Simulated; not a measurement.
Start from ZnSe in the zinc blende structure (space group F-43m, No. 216; a = 5.733 Å). Axes: x, y, z lie along the cube axes.

It is then changed as follows: the symmetric strain tensor [0.0205 0.0058 0.0023; 0.0058 0.0000 -0.0042; 0.0023 -0.0042 -0.0135]; the atoms relax in the strained cell.

Levels (PAW): PBE (420 eV, spin-orbit coupling left out); r2SCAN (500 eV, without spin-orbit coupling); HSE06 (420 eV, spin-orbit coupling left out); PBE+SOC (420 eV, noncollinear with spin-orbit coupling).

At the geometry relaxed with PBE, these levels gave the following band gaps, in shuffled order: (a) 1.61 eV, (b) 1.05 eV, (c) 0.95 eV, (d) 2.15 eV.

### Question
Match each gap to its level.

### Answer
(a) r2SCAN; (b) PBE; (c) PBE+SOC; (d) HSE06.

Single points use the geometry relaxed with PBE. The spin-orbit shifts are approximate. Whether these cells are dynamically stable was not tested.
